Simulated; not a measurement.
Substrate model: Si(111) 1x1 surface, 6 top atoms, 3 bilayers, bottom bilayer H-capped and fixed, every top atom capped by H; cell 11.5 x 6.6 Å; one H replaced by OH; about 7 Å thick over the host's atoms, 18 atoms held. Level of theory: PBE-D3(BJ) (plane waves to 420 eV, PAW). Sampling: 1x2x1 k points. The slab states were run without spin polarisation. No Hubbard U. A thicker slab, a larger cell or a denser mesh can move such energies by a tenth of an eV or more. Energies are static: no zero-point or thermal part. Each state was relaxed from one prepared geometry.

End state of this step: TiCl4 exchanges a ligand with a surface O-H group and HCl forms. Atoms near the product:

```csv
atom,x (Å),y (Å),z (Å)
H(48),5.734,6.627,15.729
Ti(a0),5.749,3.345,12.876
Cl(a1),5.730,7.445,16.732
Cl(a2),3.928,2.306,13.529
Cl(a3),5.750,5.468,13.512
Cl(a4),7.565,2.299,13.530
```

Task: What energy does it take to move HCl into the gas, one a cell, with the surface relaxed behind it, and what are its closest contacts before it leaves?

Result: 0.13 eV. Its closest contacts to the rest of the cell: H(48)...Cl(a3) 2.50 Å, H(48)...Cl(a2) 3.67 Å, H(48)...Cl(a4) 3.68 Å.
